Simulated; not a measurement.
The structure below was relaxed with r2SCAN+rVV10 (PAW; 500 eV plane waves; no spin-orbit coupling).

Space group P-3m1 (No. 164); a = 3.661 Å, b = 3.661 Å, c = 5.967 Å, α = 90.00°, β = 90.00°, γ = 120.00°

```
atom  site  symmetry       x       y       z
----  ----  --------  ------  ------  ------
Sn      1a      -3m.  0.0000  0.0000  0.0000
S       2d       3m.  0.3333  0.6667  0.2455
```

**Question.** Write out a cell with all atoms.

**Answer.** 
```
SnS2
1.0
    3.66064     0.00000     0.00000
   -1.83032     3.17021     0.00000
    0.00000     0.00000     5.96668
Sn S
1 2
Direct
  0.00000   0.00000   0.00000
  0.33333   0.66667   0.24547
  0.66667   0.33333   0.75453
```
This is the conventional cell.

No phonon test of stability was made. The cell was made from TiS2 by this change: Ti → Sn.
